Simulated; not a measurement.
Starting structure for F on the 1x1 (0001) surface of hcp Co, ferromagnetic, one in a 2x1 cell, started at the site 'top Co'.

```xyz
9
Lattice="4.9858 0.0000 0.0000 -1.2465 2.1589 0.0000 0.0000 0.0000 25.5000" Properties=species:S:1:pos:R:3 pbc="T T T"
Co     1.2465     0.7196     9.7630
Co     3.7394     0.7196     9.7630
Co     0.0000     1.4393    11.7164
Co     2.4929     1.4393    11.7164
Co     1.2465     0.7196    13.7836
Co     3.7394     0.7196    13.7836
Co     0.0000     1.4393    15.7370
Co     2.4929     1.4393    15.7370
F      0.0000     1.4393    17.6171
```

Computed with PBE (plane waves to 420 eV, PAW).

Slab: 9 atoms, 6.0 Å thick at the start under the adsorbate (thin: gaps and levels are the slab's own); k 7x14x1, smearing 0.1 eV, dipole-corrected; 4 atoms held, the rest relaxed; held to the start's symmetry, so lower structures may exist; spin-polarised, no spin-orbit, no U, no dispersion correction. Held atoms (counted from 1): 1, 2, 3, 4.

Which atoms move most when this structure relaxes, how far, and what energy is gained?

the energy falls by 0.61 eV. The run ends with a moment of 13.8 μB a cell. At the end it is bonded to 3 Co. In PBE this state lies 0.08 eV over the lowest of the starts that converged ('hollow Co-Co-Co over Co at depth 2.0 Å'). Moves over a fifth of the largest (Å, atoms counted from 1):

```tsv
atom	Δx	Δy	Δz
F9	1.13	0.65	-0.43
```

Path of the relaxation:

```tsv
step	E − E_final (eV)	largest force component (eV/Å)
1	0.615	1.908
3	0.497	0.384
4	0.478	0.197
6	0.405	0.481
7	0.302	0.427
9	0.079	0.542
10	0.018	0.525
12	0.000	0.018
```
